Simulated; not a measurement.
Formation energy of the bound charge states of Na interstitial in diamond (start: void with 4C nearest; 64-site cell, 2×2×2 shifted sampling) against the Fermi level, host crystal and elements as references (Δμ(Na) = 0.00 eV; Na taken from its element, since no compound that bounds it was computed at this level; only phases computed here count, gases as isolated molecules at 0 K). Computed with PBE, PAW (plane waves to 420 eV).

Cell and caveats: 64-site cell; 2×2×2 shifted k-points; host gap 4.13 eV; charged states image-corrected; finite-size errors of tenths of an eV.

```tsv
E_F − E_VBM (eV)	q = +1	q = 0
0.00	15.33	18.61
0.52	15.84	18.61
1.03	16.36	18.61
1.55	16.88	18.61
2.06	17.39	18.61
2.58	17.91	18.61
3.10	18.42	18.61
3.61	18.94	18.61
4.13	19.46	18.61
```

Crossings of the lowest lines: (+1/0) at 3.28 eV.
